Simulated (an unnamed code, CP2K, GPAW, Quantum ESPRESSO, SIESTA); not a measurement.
**Code comparison for TaAs (I4_1md, 4 atoms in the cell)**

Self-consistent single point.

```xyz
4
Lattice="-1.7437 1.7437 5.9425 1.7437 -1.7437 5.9425 1.7437 1.7437 -5.9425" Properties=species:S:1:pos:R:3 pbc="T T T"
Ta     1.7437     0.0000     5.9421
Ta     0.0000     0.0000     8.9133
As     1.7437     0.0000     0.9821
As     0.0000     0.0000     3.9533
```

Shared settings, as the unnamed code writes them: kpoints.mp_grid.grid = 8 8 8; scf.occupations.method = fermi_dirac; scf.occupations.width = 0.136 eV. Potentials and cutoffs stand in the table.

```csv
code,model,pressure (GPa),largest force (eV/Å),cutoff
CP2K,"LDA (Pade form), GPW, DZVP-MOLOPT-SR-GTH basis, GTH-PADE potentials (GTH_POTENTIALS)",-25.86,0.062,grid 500 Ry
Quantum ESPRESSO,"LDA (PZ), PSlibrary PAW (LDA) pseudopotentials",-13.30,0.007,50 Ry
GPAW,"LDA (Perdew-Wang 92), GPAW PAW datasets LDA (gpaw-data 1.0.1)",-12.97,0.003,600 eV
SIESTA,"LDA PW92, numerical atomic orbitals DZP, PseudoDojo LDA standard norm-conserving potentials (rewritten from UPF to PSML)",-10.51,0.073,grid 400 Ry
unnamed code,"LDA (PW92), PAW files made with PBE",-13.25,0.001,420 eV
```

On the unnamed code's run: spin-orbit coupling is off. Spin polarisation is off.

The spread over the programs that give each value: pressure within 15.35 GPa; largest force within 0.072 eV/Å.

CP2K and SIESTA use small atom-centred bases, whose incompleteness enters pressures, forces and empty levels differently from a plane-wave cutoff. The unnamed code's pressure is given at a fixed set of plane waves, as the other plane-wave codes print theirs. The same LDA comes in different parametrisations, which differ slightly. In the pressure, CP2K (by 12.60) and SIESTA (by 2.74) lie more than 1 GPa from the median of the plane-wave programs.

The starting cell comes from a database of computed structures (which also holds hypothetical and non-ambient phases and stackings), without a prior relaxation at this level. Its lattice was rescaled by a random factor within 2.5 % of one.

Keys are those of the unnamed code.
